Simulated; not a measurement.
# One system, several functionals: InAs (zinc blende), {110} plane, cut in the gap of 2.19 Å between AsIn and AsIn layers, slip along <001>

Plane waves (420 eV; r2SCAN 500 eV), PAW. Every level runs on PBE's geometry and lattice, references too; where a level's own lattice differs, its energies carry a bias. One fault in a tilted cell, atoms relaxed along the normal alone, height held. The relaxation kept the symmetry of its start, so a lower minimum of less symmetry isn't excluded. Γ-centred 4×6×2 mesh, Fermi-Dirac smearing of 0.05 eV. Spin-orbit coupling is left out.

| level | highest fault energy of the shifts 1/6, 1/3, 1/2 and 2/3 (J/m²) | pressure of the bulk reference at PBE's lattice (GPa) | cost of a single point against PBEsol's (rough) |
|---|---|---|---|
| LDA | [?] | -3.9 | 1 |
| PBEsol | 1.47 | [?] | 1 |
| PBE | 1.57 | 0.0 | like PBEsol |
| r2SCAN | [?] | -1.9 | 2 |

Complete the blanks.


- LDA, highest fault energy of the shifts 1/6, 1/3, 1/2 and 2/3 (J/m²): 1.42
- PBEsol, pressure of the bulk reference at PBE's lattice (GPa): -2.4
- r2SCAN, highest fault energy of the shifts 1/6, 1/3, 1/2 and 2/3 (J/m²): 1.74
